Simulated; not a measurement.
alpha cristobalite (0 0 1) on monoclinic HfO2 (0 0 1) (film strained to the substrate, started from cuts of the bulks and a machine-learned relaxation; metallic at this level, with no gap by band count; slabs Hf12O24 and Si7O16, which can lie off the formulas)…

A periodic stack without vacuum, alpha cristobalite (0 0 1) on monoclinic HfO2 (0 0 1) (film strained to the substrate, started from cuts of the bulks and a machine-learned relaxation; metallic at this level, with no gap by band count; slabs Hf12O24 and Si7O16, which can lie off the formulas): substrate slab Hf12O24, film Si7O16, surface cells [[0, 1], [-1, 0]] and [[0, 1], [-1, 0]], film strained by +1.5 and +2.5 %, outermost planes Hf/Hf and O/O as cut, which need not be the usual terminations. The film Si7O16 is oxygen-rich against SiO2, which leaves holes in the O 2p states: the stack is metallic for this reason, and not because the two oxides meet.

The start was prepared with a machine-learned potential, and the result is one local minimum, with the in-plane cell held and forces under 0.04 eV/Å; the film can end far from its bulk form.

Method: PBE (plane waves to 420 eV, PAW). No spin–orbit coupling; the runs are not spin-polarised; PBE gaps are too small against experiment. Its k-point mesh 5×5×1, Fermi–Dirac width 0.05 eV.

```
Item                                                                                       Result
--------------------------------------------------------------------------------  ---------------
interface area                                                                            26.9 Å²
period                                                                                    32.16 Å
heights between the nearest atoms of the two slabs at the two interfaces          1.69 and 1.96 Å
Hf–O contacts across the interfaces within 1.22 times the sum of covalent radii    3, mean 2.08 Å
Hf–Si contacts across the interfaces within 1.22 times the sum of covalent radii   1, mean 2.89 Å
```

```yaml
crystal:
  lattice:
    - [5.21084, 0.00005, -0.11340]
    - [0.00014, 5.16152, 0.00832]
    - [0.60433, 1.77196, 32.15779]
  atoms:
    - { symbol: Hf, position: [0.31776, 0.01800, 0.09752] }
    - { symbol: Hf, position: [0.37347, 0.52776, 0.03773] }
    - { symbol: Hf, position: [0.81917, 0.59067, 0.11283] }
    - { symbol: Hf, position: [0.90622, 0.08629, 0.18130] }
    - { symbol: O, position: [0.05496, 0.26252, 0.12514] }
    - { symbol: O, position: [0.67539, 0.41236, 0.17034] }
    - { symbol: O, position: [0.58047, 0.32656, 0.08487] }
    - { symbol: O, position: [0.18672, 0.19877, 0.04324] }
    - { symbol: O, position: [0.60845, 0.88474, 0.14526] }
    - { symbol: O, position: [0.11771, 0.78906, 0.15142] }
    - { symbol: O, position: [0.10670, 0.71124, 0.07073] }
    - { symbol: O, position: [0.59881, 0.79983, 0.06624] }
    - { symbol: Hf, position: [0.32361, 0.14643, 0.26387] }
    - { symbol: Hf, position: [0.40674, 0.65070, 0.19517] }
    - { symbol: Hf, position: [0.82350, 0.70993, 0.27758] }
    - { symbol: Hf, position: [0.91134, 0.20611, 0.34625] }
    - { symbol: O, position: [0.04648, 0.37874, 0.28808] }
    - { symbol: O, position: [0.68805, 0.53799, 0.33586] }
    - { symbol: O, position: [0.54617, 0.47776, 0.25352] }
    - { symbol: O, position: [0.18157, 0.32064, 0.20636] }
    - { symbol: O, position: [0.61143, 0.00487, 0.30807] }
    - { symbol: O, position: [0.12484, 0.91114, 0.31528] }
    - { symbol: O, position: [0.10813, 0.85143, 0.23340] }
    - { symbol: O, position: [0.62027, 0.94505, 0.22638] }
    - { symbol: Hf, position: [0.33009, 0.26268, 0.42908] }
    - { symbol: Hf, position: [0.41083, 0.76950, 0.36019] }
    - { symbol: Hf, position: [0.83161, 0.83760, 0.44326] }
    - { symbol: Hf, position: [0.87994, 0.30247, 0.50898] }
    - { symbol: O, position: [0.08899, 0.52973, 0.45487] }
    - { symbol: O, position: [0.75612, 0.66170, 0.50114] }
    - { symbol: O, position: [0.55433, 0.59911, 0.41821] }
    - { symbol: O, position: [0.18537, 0.44031, 0.37081] }
    - { symbol: O, position: [0.61748, 0.13666, 0.47062] }
    - { symbol: O, position: [0.10797, 0.06163, 0.47516] }
    - { symbol: O, position: [0.11360, 0.96956, 0.39653] }
    - { symbol: O, position: [0.62368, 0.06806, 0.38967] }
    - { symbol: Si, position: [0.38311, 0.67051, 0.71115] }
    - { symbol: Si, position: [0.90800, 0.27245, 0.59872] }
    - { symbol: Si, position: [0.88170, 0.75552, 0.65576] }
    - { symbol: Si, position: [0.45109, 0.15097, 0.76664] }
    - { symbol: O, position: [0.41422, 0.86497, 0.74876] }
    - { symbol: O, position: [0.59474, 0.73936, 0.67528] }
    - { symbol: O, position: [0.93001, 0.04769, 0.63574] }
    - { symbol: O, position: [0.09499, 0.69692, 0.69191] }
    - { symbol: O, position: [0.12423, 0.26960, 0.56153] }
    - { symbol: O, position: [0.42147, 0.37186, 0.72889] }
    - { symbol: O, position: [0.67377, 0.23019, 0.56507] }
    - { symbol: O, position: [0.90357, 0.55010, 0.61975] }
    - { symbol: Si, position: [0.38978, 0.51768, 0.92839] }
    - { symbol: Si, position: [0.95225, 0.20443, 0.82202] }
    - { symbol: Si, position: [0.89110, 0.68508, 0.87784] }
    - { symbol: O, position: [0.43700, 0.58025, 0.97677] }
    - { symbol: O, position: [0.60673, 0.65392, 0.89797] }
    - { symbol: O, position: [0.92035, 0.98157, 0.85916] }
    - { symbol: O, position: [0.10698, 0.62645, 0.91365] }
    - { symbol: O, position: [0.23813, 0.18963, 0.80237] }
    - { symbol: O, position: [0.40057, 0.20403, 0.92558] }
    - { symbol: O, position: [0.73822, 0.16843, 0.78603] }
    - { symbol: O, position: [0.92001, 0.48944, 0.84031] }
```
